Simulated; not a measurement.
Consider a periodic stack without vacuum, rock-salt ScAs (0 0 1) on germanium (0 0 1) (film strained to the substrate, started from cuts of the bulks and a machine-learned relaxation): substrate slab Ge12, film As4Sc4, surface cells [[1, 0], [1, 1]] and [[1, 0], [1, 1]], film strained by +5.0 and +5.0 %, outermost planes Ge/Ge and AsSc/AsSc as cut, which need not be the usual terminations and can put a slab off its formula. Its start:

```
CELL_PARAMETERS angstrom
      4.07294     0.00000     0.00399
      0.00000     4.07294    -0.00594
      1.04464     1.99449    28.05391
ATOMIC_POSITIONS crystal
  Ge 0.99645 0.92976 0.08962
  Ge 0.51849 0.87579 0.04006
  Ge 0.47721 0.40332 0.19159
  Ge 0.99152 0.40908 0.14040
  Ge 0.92576 0.85568 0.29420
  Ge 0.44090 0.87965 0.24281
  Ge 0.40021 0.30930 0.39679
  Ge 0.91301 0.33104 0.34562
  Ge 0.89003 0.74606 0.49882
  Ge 0.39967 0.78451 0.44784
  Ge 0.39053 0.06306 0.59796
  Ge 0.90341 0.21902 0.54985
  As 0.86403 0.81601 0.76682
  As 0.37772 0.37441 0.67238
  As 0.82213 0.72051 0.95882
  As 0.34417 0.26442 0.86372
  Sc 0.38054 0.30295 0.76829
  Sc 0.87178 0.85779 0.67240
  Sc 0.32280 0.24762 0.95819
  Sc 0.84657 0.76386 0.86276
```

The start was prepared with a machine-learned potential, and the result is one local minimum, with the in-plane cell held and forces under 0.04 eV/Å; the film can end far from its bulk form.

Calculation: PBE (plane waves to 420 eV, PAW). Scalar-relativistic, without spin–orbit coupling; the runs are not spin-polarised; PBE gaps are too small against experiment. Its k-point mesh 8×8×1, Fermi–Dirac width 0.05 eV.

Predict the relaxed interface.


```
Item                                                                                        Value
--------------------------------------------------------------------------------  ---------------
interface area                                                                            16.6 Å²
period                                                                                    28.49 Å
gaps between the outermost planes at the two interfaces                           2.23 and 2.23 Å
As–Ge contacts across the interfaces within 1.22 times the sum of covalent radii   2, mean 2.65 Å
Ge–Sc contacts across the interfaces within 1.22 times the sum of covalent radii   2, mean 2.81 Å
```
